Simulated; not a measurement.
**Amorphous Si30N36C3**

Preparation: random packing, a CHGNet melt and quench, and a DFT relaxation. N atoms were pushed apart under 1.9 Å during the dynamics, to hinder bonds among them. The hot cell started wider than the set density and was brought back towards it in steps. It is the lowest in DFT energy of 2 quenches. It is a model cell: composition and starting density were chosen by hand, and all elements were melted together. No dispersion term was used.

Methods: PBE, scalar-relativistic without spin-orbit coupling; r2SCAN, scalar-relativistic without spin-orbit coupling; HSE06, scalar-relativistic without spin-orbit coupling. Geometry, pressure, stress and energy are those of the PBE run. Its sampling: a 2×2×2 Γ-centred mesh; Fermi-Dirac width 0.02 eV; no spin polarisation. Other functionals are single points at the zone centre (r2SCAN at 500 eV; exact exchange cut at the cell's faces), free to take moments where seeds were set. At PBE the levels at the filled edge of the gap are localised (band-tail or defect states), and the nearest spread-out levels lie 2.0 eV apart at the zone centre.

```json
{
 "number_of_atoms_in_the_cell": "69",
 "Density (held, not predicted)": "2.98 g/cm³",
 "volume_per_atom": "11.17 Å^3",
 "Pressure on a 2×2×2 Γ-centred mesh": "3.35 GPa",
 "Largest force and stress component on that mesh (the relaxation ran on the zone centre alone)": "0.22 eV/Å and 3.4 GPa",
 "Energy relative to beta Si3N4 + 6H silicon carbide (lowest mix at this level among the phases computed, not always the ambient ones)": "0.460 eV/atom",
 "Level gap on a 2×2×2 Γ-centred mesh (PBE)": "1.23 eV",
 "Level gap at the zone centre (PBE)": "1.24 eV",
 "Level gap at the zone centre (r2SCAN)": "1.48 eV",
 "Level gap at the zone centre (HSE06)": "2.06 eV"
}
```

Bonds are counted up to Si-Si 2.60 Å, Si-N 2.08 Å, Si-C 2.19 Å, N-N 1.70 Å, N-C 1.76 Å, C-C 1.78 Å. Two cations that share two anions don't count as bonded, nor two that share one unless they lie closer than Si-Si 2.38 Å, Si-C 2.00 Å, C-C 1.63 Å.

```yaml
Mean coordination of Si: 3.93 (2 with 3, 28 with 4)
Mean coordination of N: 3.00 (36 with 3)
Mean coordination of C: 4.00 (3 with 4)
Mean Si-N bond: 1.760 Å (spread 0.054 Å, 104 counted)
Mean Si-C bond: 1.929 Å (spread 0.099 Å, 8 counted)
```

Its density started from a set value of 2.98 g/cm³. The simulated quench (nominally 380 K/ps over its main leg) is rapid and tends to freeze in more defects than a deposited or slowly cooled glass has. A cell of this size samples the disorder only roughly. The volume was held where the preparation left it and the shape relaxed, at a PBE pressure of 3.3 GPa. Stress components on the final sampling reach 3.4 GPa. On a 2×2×2 Γ-centred mesh force components of up to 0.22 eV/Å stay, since the relaxation ran on the zone centre alone.
